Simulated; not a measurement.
```cif
data_AlAs
_chemical_formula_sum 'Al1 As1'
_space_group_name_H-M_alt 'P 1'
_space_group_IT_number 1
_cell_length_a 4.01384
_cell_length_b 4.01384
_cell_length_c 4.01384
_cell_angle_alpha 60.000
_cell_angle_beta 60.000
_cell_angle_gamma 60.000
loop_
_space_group_symop_operation_xyz
  'x, y, z'
loop_
_atom_site_label
_atom_site_type_symbol
_atom_site_fract_x
_atom_site_fract_y
_atom_site_fract_z
_atom_site_occupancy
Al1 Al 0.00000 0.00000 0.00000 1
As1 As 0.75000 0.75000 0.75000 1
```

Levels: band masses from the program with r2SCAN with spin-orbit coupling, rigid bands; dielectric response from LDA.

Task: How strongly do carriers couple to polar optical modes here, and what mobility does that allow at 300 K?

Result: electrons: mass 0.33 mₑ, α = 0.178, about 1070 cm²/(V·s) by the iterated Boltzmann equation for weak coupling; holes: mass 0.59 mₑ, α = 0.24, about 440 cm²/(V·s) by the iterated Boltzmann equation for weak coupling (ε∞ 9.4, static ε 11.4, LO 49 meV).

Model: isotropic Fröhlich coupling of one parabolic band to one effective longitudinal optical (LO) phonon, from the dielectric constants and phonon modes at the zone centre, chosen so that α equals the sum over the polar modes. Acoustic, nonpolar, intervalley and impurity scattering are left out, and they lower the mobility further; with several valleys or bands the averaged mass is a rough stand-in. Semilocal functionals tend to overestimate ε∞, which makes α low and the mobility high.
